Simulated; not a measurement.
## FeRh: response to strain and stress

Take FeRh in the CsCl type structure (space group Pm-3m, No. 221; a = 2.965 Å; ferromagnetic; relaxed with 0.1 eV smearing) as the base. Axes: x, y, z lie along the cube axes.

Strains are applied to the cell and any free atomic positions relax; under biaxial strain the out-of-plane vector relaxes too; under stress the whole cell relaxes.

Calculations: PBEsol, PAW, 420 eV (no spin-orbit coupling).

Candidates:
(a) uniaxial stress, 2 GPa compression along z
(b) uniaxial strain ε_xx = −2.30 %
(c) biaxial strain −3.73 %, plane normal [111], relaxed out of plane

Notes on the quantities. energy relative to the base: free energy F.

### Question
Order them by energy relative to the base, lowest first.

### Answer
(a) uniaxial stress, 2 GPa compression along z (+1.1 meV/atom), (b) uniaxial strain ε_xx = −2.30 % (+6.4 meV/atom), (c) biaxial strain −3.73 %, plane normal [111], relaxed out of plane (+50 meV/atom)

The magnetic state is the one reached from the starting moments; the real material's order can differ, and small cells can't hold many antiferromagnetic ones. Stability under load was not tested beyond the relaxation.
